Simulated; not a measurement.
KNbO3 (R3m), PBEsol with spin-orbit coupling, rigid bands: N_c = 4.15e19 cm⁻³ at 300 K and an electron conductivity mass of 1.08 mₑ along y (a = (2.83, 1.63, 2.32) Å; b = (-2.83, 1.63, 2.32) Å; c = (0.00, -3.27, 2.32) Å).

For 1e16 electrons per cm³ at 300 K, place the Fermi level, estimate the Seebeck coefficient of a parabolic band with constant τ, and give mobility and conductivity for τ = 20 fs.

The level lies k_BT ln(N_c/n) = 0.215 eV below the conduction-band minimum. S ≈ −(k_B/e)[ln(N_c/n) + 5/2] = -933 μV/K, against -963 μV/K from the full bands (mean over directions). μ = eτ/m = 32.6 cm²/(V·s) and σ = neμ = 0.0522 S/cm. τ is assumed, not computed.

Band transport and this doping are assumed; polarons and phonon drag are left out.

Computed structure with no diffraction record at hand here (it may be known, metastable or hypothetical): KNbO3 (R3m).
